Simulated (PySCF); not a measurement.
PySCF 2.14.0, R2SCAN/def2-svp, df: W(NH)(NMe)(F)(SH) (C[N]=[W](=[NH])([F])[SH]), 11 atoms. The geometry is a generated start, not checked to be a minimum at this level.

```json
{
  "task": "energy",
  "method": "r2scan",
  "basis": "def2-svp",
  "two_electron_scheme": "density fitting",
  "mol.max_memory": "3000 MB",
  "mf.max_cycle": "100",
  "mf.conv_tol": "1e-09 (default)",
  "mf.grids.level": "3 (default)",
  "effective_core_potentials": "those of the basis set, past Kr",
  "basis_functions": "131",
  "grid_points": "148416"
}
```

```xyz
11

W     -0.6587     0.5249     0.6737
N     -1.8890    -0.7638     0.6509
H     -2.5000    -1.5449     0.4063
N      0.5657     0.3577    -0.6143
C      1.2996    -0.0762    -1.7438
H      1.8435    -1.0002    -1.5095
H      0.6178    -0.2818    -2.5810
H      2.0260     0.6798    -2.0654
F     -1.3853     2.2845     0.7116
S      0.5607     0.1615     2.6939
H     -0.4803    -0.3415     3.3777
```

Charge 0 and multiplicity 1 are set for this test and not shown to be the ground state.

With the defaults (mf.DIIS = CDIIS, mf.diis_space = 8, mf.diis = true, mf.level_shift = 0, mf.init_guess = minao, mf.damp = 0, mf.diis_start_cycle = 1) it converges in 15 Fock builds. One run each on 2 threads, 1 BLAS thread, with these changes:
- mf.damp = 0.3, mf.diis_start_cycle = 4
- mf.init_guess = mod_huckel
- mf.diis_space = 3
- mf.damp = 0.7, mf.diis_start_cycle = 8
- mf.diis = false
- mf.level_shift = 1 Hartree
- mf.DIIS = EDIIS
- mf.level_shift = 0.1 Hartree
- mf.DIIS = ADIIS

### Question
Name the settings that don't reach the solution of the defaults.

### Answer
No convergence: mf.DIIS = EDIIS; mf.diis_space = 3; mf.diis = false (the run ends without SCF convergence in 100 cycles). The rest reach the solution of the defaults.

| setting | Fock builds | end |
|---|---|---|
| the defaults | 15 | same solution |
| mf.level_shift = 0.1 Hartree | 15 | same solution |
| mf.init_guess = mod_huckel | 19 | same solution |
| mf.damp = 0.7, mf.diis_start_cycle = 8 | 19 | same solution |
| mf.damp = 0.3, mf.diis_start_cycle = 4 | 25 | same solution |
| mf.DIIS = ADIIS | 35 | same solution |
| mf.level_shift = 1 Hartree | 50 | same solution |
| mf.DIIS = EDIIS | 101 | no convergence |
| mf.diis_space = 3 | 101 | no convergence |
| mf.diis = false | 101 | no convergence |
